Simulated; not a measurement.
Unnamed-code run on Ti3In (P3m1, 8 atoms in the cell): self-consistent single point.

Computed with LDA (PW92), default PAW files made with PBE (plane waves; the unnamed code).

```yaml
crystal:
  lattice:
    - [5.92065, 0.00000, 0.00000]
    - [-2.96032, 5.12743, 0.00000]
    - [0.00000, 0.00000, 4.78828]
  atoms:
    - { symbol: Ti, position: [0.16521, 0.33042, 0.25000] }
    - { symbol: Ti, position: [0.83479, 0.66958, 0.75000] }
    - { symbol: Ti, position: [0.83479, 0.16521, 0.75000] }
    - { symbol: Ti, position: [0.16521, 0.83479, 0.25000] }
    - { symbol: Ti, position: [0.66958, 0.83479, 0.25000] }
    - { symbol: Ti, position: [0.33042, 0.16521, 0.75000] }
    - { symbol: In, position: [0.33333, 0.66667, 0.76044] }
    - { symbol: In, position: [0.66667, 0.33333, 0.25000] }
```

Reference input (self-consistent single point, DFT, LDA (PW92), plane waves, default PAW files made with PBE): basis.ecutwfc = 420 eV; kpoints.mp_grid.grid = 5 5 5; hamiltonian.xc = lda; hamiltonian.pseudopotentials = {kind: paw} (the program's default PAW files); scf.occupations.method = fermi_dirac; scf.occupations.width = 0.1 eV. This run's input differs from it in these lines:

Unnamed-code input:
```diff
@@ -18,3 +18,3 @@
   mp_grid:
-    grid: [5, 5, 5]
+    grid: [10, 10, 11]
 hamiltonian:
@@ -25,4 +25,3 @@
   occupations:
-    method: fermi_dirac
-    width: 0.1
+    method: tetrahedron
 output:
```

Output, abridged:

```
SCF iter   1: F=—  HF=-25617.406989 eV  |F-HF|=—  |Δ(HF+E_count)|=         —  Δρ=7.57e-3  dr2=4.67e-2  ethr=1.77e-3  ⟨swp⟩=7.4  Hψ=29958  notcnv=0  defer=3
all-band conjugate gradients solve this SCF's bands
preconditioner: auto → Kerker (q_TF=auto, 2.555 Å⁻¹)
SCF iter   2: F=—  HF=-25617.394522 eV  |F-HF|=—  |Δ(HF+E_count)|=   1.25e-2  Δρ=3.50e-3  dr2=1.25e-2  ethr=4.77e-5  ⟨swp⟩=2.5  Hψ=12376  notcnv=0  defer=496
SCF iter   3: F=—  HF=-25617.392210 eV  |F-HF|=—  |Δ(HF+E_count)|=   2.31e-3  Δρ=8.07e-4  dr2=1.43e-3  ethr=1.28e-5  ⟨swp⟩=2.2  Hψ=10699  notcnv=0  defer=496
   [... lines left out ...]
SCF iter   8: F=—  HF=-25617.391919 eV  |F-HF|=—  |Δ(HF+E_count)|=   7.94e-7  Δρ=6.55e-6  dr2=1.05e-7  ethr=7.58e-9  ⟨swp⟩=2.3  Hψ=9033  notcnv=0  defer=496
SCF iter   9: F=-25617.391919 eV  HF=-25617.391919 eV  |F-HF|=1.27e-9  |Δ(HF+E_count)|=   6.23e-8  Δρ=1.46e-6  dr2=3.00e-9  ethr=1.02e-10  ⟨swp⟩=7.4  Hψ=25170  notcnv=0
the band table was not solved further: it holds the bands as the self-consistency loop left them (on a frozen-density pass, as that pass's own solve left …
SCF 1 converged in 9 iterations: F = -25617.391919 eV  dr2 = 3.00e-9
Stability not checked (fill_not_monotonic)
Free energy (F): -25617.391919 eV
Internal energy: -25617.391917 eV  (E = F + TS)
E sigma→0 (E₀):  -25617.391919 eV
Entropy (-TS):   -0.000002 eV (-0.000 meV/atom)
Fermi energy:    12.920373 eV
--- Forces (eV/Å), atoms counted from 1 ---
  atom   1  Ti    -0.00000000    -0.07496368     0.10528706
  atom   2  Ti     0.00000000     0.06728201     0.01788239
  atom   3  Ti     0.05826793    -0.03364101     0.01788239
  atom   4  Ti    -0.06492045     0.03748184     0.10528706
   [... lines left out ...]
  atom   8  In    -0.00000000    -0.00000000     0.01503348
--- Stress (GPa, compression-positive) ---
       -8.363569       0.000000      -0.000000
        0.000000      -8.363569       0.000000
       -0.000000       0.000000      -7.981109
  P = ⅓ Tr σ = -8.2361 GPa (-82.361 kbar)
  The stress holds the Pulay correction. Without it, at fixed plane waves, as pw.x and ABINIT print it: P = -8.2703 GPa
```

The run converged in 9 iterations. Against the reference run the free energy goes up by 15.7 meV/atom. This rise comes from dropping the entropy term of the reference's 0.1 eV smearing, not from the denser mesh: the energy extrapolated to zero width goes down slightly, from -25617.374 to -25617.392 eV per cell. The pressure goes from -8.05 to -8.24 GPa and the largest force hardly changes (0.386 to 0.385 eV/Å).

The starting cell comes from a database of computed structures (which also holds hypothetical and non-ambient phases and stackings), without a prior relaxation at this level. Its lattice was rescaled by up to half a per cent. One atom was moved a little off its site on purpose. Spin polarisation is off. With a pressure of about -8 GPa the cell is away from its equilibrium volume at this level. The unnamed code's pressure includes its estimate of the finite-basis (Pulay) stress.

Cost on one core of a shared machine: roughly 2 min.
